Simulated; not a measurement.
Worked sum: energy of the reaction between neutral defects in Si (diamond, Fd-3m)

Consider the energy of the reaction between neutral defects in Si (diamond, Fd-3m). Reaction: 2 cell B → cell A + 216 Si (diamond). Negative: the products are lower in energy.

A: a supercell of 216 sites of Si (diamond, Fd-3m) with two times S on a Si site (3 Si at 2.32 Å); the closest two of these centres are 3.2 Å apart; spin state with PBE: run without spin.

B: a supercell of 216 sites of Si (diamond, Fd-3m) with S on a Si site (4 Si at 2.48 Å); spin state with PBE: run without spin.

The program with PAW potentials; structures come from PBE relaxations, nuclei static, no net charge. The program runs with its default PAW set. Other levels take these structures. The lattices are those relaxed with PBE, so at other levels the solids can be strained, which adds to the spread. Larger cells are relaxed from a start prepared with the learned potential CHGNet till forces fall under 0.03 eV/Å, which some starts already meet. A dispersion term (D3(BJ), or D4 for r2SCAN) was computed beside these levels and is taken off wherever the name lacks it. The PAW files were made for PBE and serve at the other functionals too. Space groups of crystals are read within 0.01 Å. Cell A has symmetry R-3m within 0.02 Å and got no random move, so less symmetric positions, which may lie lower, weren't tried. Cell B has symmetry P-43m within 0.02 Å and got no random move, so less symmetric positions, which may lie lower, weren't tried.

Total energies of the cells in eV, at zero smearing width. They compare only within one column; the weights balance every element.

```json
[
 {"cell": "A: Si:2 S_Si", "atoms": "216", "weight": "+1", "r2SCAN": "-138568.36914", "PBE+D3(BJ)": "-137930.46639"},
 {"cell": "B: Si:S_Si", "atoms": "216", "weight": "−2", "r2SCAN": "-138300.82494", "PBE+D3(BJ)": "-137663.57335"},
 {"cell": "Si (diamond)", "atoms": "216", "weight": "+1", "r2SCAN": "-138035.24749", "PBE+D3(BJ)": "-137398.30107"}
]
```

r2SCAN: (-138568.36914) − 2 × (-138300.82494) + (-138035.24749) = -1.967 eV.

PBE+D3(BJ): (-137930.46639) − 2 × (-137663.57335) + (-137398.30107) = -1.621 eV.

What follows from the r2SCAN value: Per mole of the reaction as written, -1.967 eV × 96.485 = -189.8 kJ.
